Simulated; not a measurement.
Consider this model of amorphous Si$_{30}$C$_{12}$N$_{24}$.

```
C2N4Si5
1.0
    9.54271     0.16184     0.18697
    0.16184     9.45055    -0.17607
    0.18697    -0.17607    10.11262
Si C N
30 12 24
Direct
  0.26887   0.91450   0.10633
  0.89830   0.64926   0.25962
  0.13164   0.15444   0.38936
  0.29388   0.86417   0.38414
  0.67269   0.74158   0.32563
  0.37020   0.70585   0.63842
  0.62275   0.48735   0.78073
  0.64972   0.81408   0.11200
  0.52426   0.31448   0.20375
  0.36954   0.94736   0.82971
  0.49013   0.52261   0.50918
  0.44708   0.01373   0.59357
  0.49900   0.01298   0.07984
  0.08634   0.28026   0.66575
  0.56860   0.21284   0.92910
  0.85623   0.87232   0.45481
  0.19884   0.62875   0.18177
  0.75755   0.02944   0.17905
  0.55838   0.07628   0.37370
  0.27890   0.42167   0.42981
  0.31895   0.64452   0.88624
  0.02916   0.87950   0.91411
  0.79601   0.65250   0.97634
  0.82131   0.42183   0.18956
  0.86182   0.33814   0.89737
  0.10987   0.65954   0.47321
  0.41783   0.42393   0.01317
  0.04638   0.91776   0.22994
  0.68494   0.25985   0.61901
  0.87466   0.68422   0.71602
  0.29881   0.23919   0.37348
  0.99240   0.52824   0.70970
  0.92964   0.84268   0.62884
  0.29404   0.07980   0.71981
  0.01744   0.72262   0.13367
  0.69553   0.29587   0.80934
  0.60353   0.55790   0.35641
  0.08599   0.53084   0.60401
  0.25344   0.83649   0.93243
  0.91598   0.06116   0.01201
  0.62557   0.17290   0.10302
  0.97414   0.21549   0.52774
  0.60411   0.43243   0.61359
  0.17135   0.41077   0.57672
  0.82068   0.47346   0.01932
  0.43111   0.20190   0.30956
  0.26823   0.54143   0.03414
  0.29511   0.77960   0.22500
  0.98797   0.39619   0.77676
  0.84257   0.23343   0.51877
  0.18143   0.54276   0.33550
  0.44003   0.94931   0.43056
  0.92228   0.18328   0.97058
  0.96678   0.73136   0.99867
  0.63718   0.45042   0.26956
  0.18002   0.15228   0.73703
  0.49360   0.04633   0.90917
  0.96878   0.72921   0.39821
  0.47869   0.53540   0.88663
  0.58576   0.12392   0.55175
  0.45260   0.86038   0.69044
  0.73428   0.63096   0.81250
  0.14691   0.97359   0.36804
  0.25225   0.75781   0.51516
  0.88657   0.98939   0.29784
  0.92911   0.85907   0.76924
```

Methods: PBE, scalar-relativistic without spin-orbit coupling; r2SCAN, scalar-relativistic without spin-orbit coupling; HSE06, scalar-relativistic without spin-orbit coupling. Neutral PBE cell, which sets geometry, pressure and energy: sampling: a 2×2×2 Γ-centred mesh; Fermi-Dirac width 0.02 eV; no spin polarisation. Exact exchange is cut at the faces of this 9 Å cell, which leaves hybrid gaps a finite-size error.

It comes from a melt-quench run on a machine-learned potential (CHGNet), relaxed afterwards by DFT. N atoms were pushed apart under 1.9 Å during the dynamics, to hinder bonds among them. The hot cell started wider than the set density and was brought back towards it in steps. It is the lowest in DFT energy of 2 quenches. It is a model cell: composition and starting density were chosen by hand, and all elements were melted together. No dispersion term was used. A short ab initio anneal came between quench and relaxation. Its density started from a set value of 2.41 and ended at 2.41 g/cm³. The quench (nominally 2000 K/ps over its main leg) was far faster than any real one, so the model tends to hold more defects than a real film. Values belong to this one cell and scatter from quench to quench. The volume was held where the preparation left it and the shape relaxed.

### Question
Give the pressure, the energy against reference phases and the spacing of the highest filled and lowest empty levels.

### Answer

- Pressure on a 2×2×2 Γ-centred mesh = -2.13 GPa
- Largest force and stress component on that mesh (the relaxation ran on the zone centre alone) = 0.55 eV/Å and 2.2 GPa
- Energy relative to beta Si3N4 + 6H silicon carbide (lowest mix at this level among the phases computed, not always the ambient ones) = 0.739 eV/atom
- Gap on a 2×2×2 Γ-centred mesh (PBE) = 0.07 eV
- Gap at the zone centre (PBE) = 0.59 eV
- Gap at the zone centre (r2SCAN) = 0.62 eV
- Gap at the zone centre (HSE06) = 0.91 eV
- Distance between the nearest levels spread over more than a fifth of the atoms or a third of the atoms of their main element (six at least) (PBE, zone centre) = 0.59 eV

### Question
At PBE and the zone centre, how localised are the states just below and above the Fermi level (participation number: the atoms over which a state spreads)?

### Answer
The highest filled state is spread over 11.3 atoms' worth, largest on C33, with weights by element (charge in smoothed Voronoi cells) Si 0.39, C 0.34, N 0.27. The lowest empty state is spread over 25.2 atoms' worth, largest on Si5, with weights by element (charge in smoothed Voronoi cells) Si 0.53, N 0.26, C 0.22.

The PBE gap of 0.07 eV on the 2×2×2 mesh is near the smearing width and far below the 0.59 eV at the zone centre, so it is a value of this cell and mesh.

Neighbours within Si-Si 2.60 Å, Si-C 2.19 Å, Si-N 2.12 Å, C-C 1.78 Å, C-N 1.66 Å, N-N 1.70 Å count as bonded. Two cations that share two anions don't count as bonded, nor two that share one unless they lie closer than Si-Si 2.38 Å, Si-C 2.00 Å, C-C 1.63 Å.

A PBE run started with 1 μB on atoms that lack a bond or may hold spare charge lost its moments; other starts weren't tried.
